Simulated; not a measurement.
Start of a relaxation of GaN-ML on BP-ML (BP-ML is planar boron phosphide; facing N atop P, held by symmetry; BP-ML and GaN-ML a predicted or substrate-bound sheet, here free; layers strained to one cell):

```
CELL_PARAMETERS angstrom
      3.20577     0.00000     0.00000
     -1.60289     2.77628     0.00000
      0.00000     0.00000    21.35000
ATOMIC_POSITIONS crystal
  B  0.33333 0.66667 0.42155
  P  0.66667 0.33333 0.42155
  Ga 0.00000 0.00000 0.57845
  N  0.66667 0.33333 0.57845
```

The numbers are results of PBE+D3(BJ) (plane waves to 420 eV, PAW), not measurements. Spin–orbit coupling is left out. Its k-point mesh 12×12×1, Fermi–Dirac width 0.01 eV. A dipole correction is on.

Held fixed: the whole cell; free forces relaxed under 0.012 eV/Å.

Question: What does it relax into, and how much energy is released?

Answer: The energy falls by 0.035 eV, and the end has space group P3m1, which the start had and the run cannot lower; the largest move of an atom within the cell is 0.196 Å (N4).

```
CELL_PARAMETERS angstrom
      3.20577     0.00000     0.00000
     -1.60289     2.77628     0.00000
      0.00000     0.00000    21.35000
ATOMIC_POSITIONS crystal
  B  0.33333 0.66667 0.41254
  P  0.66667 0.33333 0.41275
  Ga 0.00000 0.00000 0.58709
  N  0.66667 0.33333 0.58763
```
